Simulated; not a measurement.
Molecular dynamics of Pt, 300 K

System: Pt (fcc), cell Pt32, begun in the crystal structure, held near 10 GPa [in the run: it stayed crystalline; mean temperature 313 K (target 300 K); density 21.28 g/cm³].

Calculation: PBE (plane waves, PAW).

| Quantity | Result |
|---|---|
| number of atoms | 32 |
| time step | 4.0 fs; target pressure 10 GPa |
| sampled time | 6.4 ps (NVE); in preparation the cell's shape was held |
| plane-wave cutoff | 420 eV |
| k-points | 2x2x2 mesh shifted by half a step |
| Fermi-Dirac width | 0.086 eV |
| spin | not polarised; no spin-orbit coupling |

```yaml
mean_temperature: 313 K
mean_pressure: 9.75 GPa
volume_per_atom: 15.2 Å³
density: 21.28 g/cm³
first peak of g(r): 2.78 Å, height 10.1
first minimum of g(r): near 3.4 Å (within a stretch where g is nil)
coordination of Pt (bonds up to Pt-Pt 3.38 Å): 12.00 (12-fold 100 %)
Pt-Pt-Pt angle: mean 98°, spread 36°, most frequent near 62°
state: no diffusion is seen within 6.4 ps, and the crystal keeps its order
mean vibrational (phonon) frequency: 3.6 THz
list of vibrational (phonon) peaks (above a quarter of the tallest; of peaks within two resolution widths the taller alone): 2.2, 3.3, 4.9, 6.0 THz (resolution 0.5 THz)
```

Preparation at the same level, by Langevin dynamics: warm 0.16 ps, from 600 K down to 300 K; settle 1.26 ps at 300 K, volume free; hold 0.29 ps at 300 K. A crystal that survives a few picoseconds in a small periodic cell needn't be the stable phase at this temperature. On the run's last frame a denser k-mesh moved the forces by 0.028 eV/Å rms, the static pressure by 0.40 GPa and the free energy by -2 meV/atom, which is about how far such values are converged. Warnings of the run: stress scf threshold loose, symmetry auto disabled.

Averages come from a short run of a small periodic cell. With 32 atoms it holds phonons at only a few wavevectors, so the listed vibrational peaks are those of this cell and needn't be peaks of the bulk crystal's phonon density of states.
